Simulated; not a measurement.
A bare Cu wire along [110], 9 atoms a period, stretched and compressed along its axis from its relaxed period of 2.477 Å, atoms relaxed at each length.

Method: PBE (plane waves to 420 eV, PAW). Mesh 1×1×24. No spin polarisation. Periodic along z alone, with about 11 Å of vacuum beside it. An idealised model, cut from the bulk lattice. It keeps the symmetry and period of its start, so it need not be a minimum against all distortions. Buckling under compression is shut out by symmetry and the short period. Energies are free energies at a Fermi–Dirac width of 0.05 eV, from the unstrained cell.

```json
[
 {"strain (%)": "-3.0", "energy (meV a period)": "+83", "axial force (nN)": "-3.81"},
 {"strain (%)": "-1.5", "energy (meV a period)": "+19", "axial force (nN)": "-1.75"},
 {"strain (%)": "0.0", "energy (meV a period)": "0", "axial force (nN)": "+0.01"},
 {"strain (%)": "+1.5", "energy (meV a period)": "+17", "axial force (nN)": "+1.45"},
 {"strain (%)": "+3.0", "energy (meV a period)": "?", "axial force (nN)": "?"},
 {"strain (%)": "+6.0", "energy (meV a period)": "?", "axial force (nN)": "?"}
]
```

Question: What belongs in the gaps?

Answer: 
- +3.0, energy (meV a period): +65
- +3.0, axial force (nN): +2.61
- +6.0, energy (meV a period): +221
- +6.0, axial force (nN): +3.93
